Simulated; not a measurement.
System: interstitial H in rhombohedral GeTe (charge state -1). The step: several atoms move together, H the farthest; the atom moves 3.24 Å along (0.82, 0.54, 0.10) of the unit cell; the moving atom starts with neighbours Ge at 1.61; Te at 2.16 Å and ends with Ge at 1.75, Ge at 1.88 Å. A PBE band (plane-wave PAW, one k-point at (0.125, 0.250, 0.250), 54 host sites, 67 SCF runs with any check of the saddle's order, static, no finite-size correction) gives a forward barrier of 0.29 eV. The saddle point's order was not checked. The charge state is imposed; whether it is stable for some Fermi level was not computed. Sites that were not tried may lie lower. The start lies 0.23 eV above the lowest site run (PBE). The order of the sites in energy changes with the mesh.

Single points at the band's start and saddle point can refine it. Rough cost of one point, in units of the band's mean SCF on the same machine:

```json
[
 {"Level": "PBE, a 2×2×2 k-point mesh shifted by half a step along c", "Cost of one point": "about 5"},
 {"Level": "r2SCAN at 500 eV, one k-point at (0.125, 0.250, 0.250)", "Cost of one point": "about 3"}
]
```

Task: Which of these move the barrier by more than 0.1 eV, and how far does each move it?

Result: PBE, a 2×2×2 k-point mesh shifted by half a step along c: -0.17 eV; r2SCAN at 500 eV, one k-point at (0.125, 0.250, 0.250): +0.05 eV. Each functional is compared with PBE at the same k-points.

The program is a code for electronic structure.
